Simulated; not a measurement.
## GaN under a change: biaxial strain +0.61 %, plane normal [001], relaxed out of plane

Consider GaN in the zinc blende structure (space group F-43m, No. 216; a = 4.4981 Å). Axes: x, y, z lie along the cube axes.

It is then changed as follows: tensile biaxial strain of 0.61 % in the plane normal to [001], as in epitaxy on a mismatched substrate; the out-of-plane cell vector and the atoms relax.

Computed with PBEsol (PAW; 420 eV plane waves; scalar-relativistic without spin-orbit coupling). Settings: 13×13×13 k-points, 0.05 eV Fermi–Dirac smearing.

| quantity | base | changed | shift |
|---|---|---|---|
| space group | F-43m (No. 216) | I-4m2 (No. 119) | – |
| energy relative to the base (free energy F) | 0 meV/atom | +0.7 meV/atom | +0.7 meV/atom |
| band gap | 1.70 eV | 1.63 eV | -0.07 eV |
| gap character | direct at Γ | direct at Γ | – |
| electron mass | 0.15 mₑ (at Γ) | 0.15 mₑ (at Γ) | – |
| hole mass | – | 0.15 mₑ out of plane, 0.86 mₑ in plane (at Γ) | – |
| valence-band top at Γ (three highest levels, from the VBM) | 0.00, 0.00, 0.00 eV | 0.00, -0.06, -0.06 eV | – |
| out-of-plane strain | – | -0.67 % | – |
| mean in-plane stress (compression positive) | – | -1.5 GPa | – |

Final structure (turned so that z lies along the plane normal):

```yaml
crystal:
  lattice:
    - [3.20002, 0.00000, 0.00000]
    - [0.00000, 3.20002, 0.00000]
    - [1.60001, -1.60001, 2.23402]
  atoms:
    - { symbol: N, position: [0.25000, 0.25000, 0.50000] }
    - { symbol: Ga, position: [0.00000, 0.00000, 0.00000] }
```

Cost of the whole job for the changed cell (relaxation, final SCF and bands): very roughly 60 core-seconds.

Effective masses come from finite differences of ±0.01 Å⁻¹. No phonon test of stability was made. This is not the structure that GaN has at room temperature and ambient pressure. Labels are those of the standard path for the cell's own space group.
